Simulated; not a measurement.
Model: C(100) 2x1 dimer surface, 2 rows of 3 dimers, 6 layers, bottom layer H-capped and fixed, every top atom capped by H; cell 10.1 x 7.5 Å; H removed to leave two neighbouring bare sites; about 4 Å thick over the host's atoms, 24 atoms held. Computed with PBE-D3(BJ) (plane waves to 420 eV, PAW). Sampling: 1x2x1 k points. The slab states were run without spin polarisation. A thicker slab, a larger cell or a denser mesh can move such energies by a tenth of an eV or more. No zero-point or entropy terms are included. Each state was relaxed from one prepared geometry.

One SiH4 a cell is brought to C(100)-2x1:H with two neighbouring bare sites. Relaxed result near the molecule:

| atom | x (Å) | y (Å) | z (Å) |
|---|---|---|---|
| H(30) | 3.138 | 3.144 | 7.374 |
| H(46) | 3.134 | 5.659 | 7.375 |
| H(62) | 8.158 | 0.617 | 7.382 |
| H(63) | 5.672 | 0.615 | 7.380 |
| C(64) | 6.216 | 3.144 | 6.243 |
| H(92) | 8.159 | 5.671 | 7.381 |
| H(93) | 5.672 | 5.674 | 7.379 |
| Si(a0) | 6.090 | 3.288 | 9.688 |
| H(a1) | 4.893 | 3.653 | 8.876 |
| H(a2) | 5.727 | 3.388 | 11.139 |
| H(a3) | 6.499 | 1.886 | 9.389 |
| H(a4) | 7.209 | 4.230 | 9.406 |

Question: What is the adsorption energy against the free SiH4 and the slab before, and how much of it is dispersion?

Answer: -0.24 eV (negative: bound); the D3 term gives -0.24 eV of it. Its closest contacts to the rest of the cell: H(a1)...H(30) 2.37 Å, H(a3)...H(63) 2.52 Å, H(a1)...H(93) 2.63 Å.
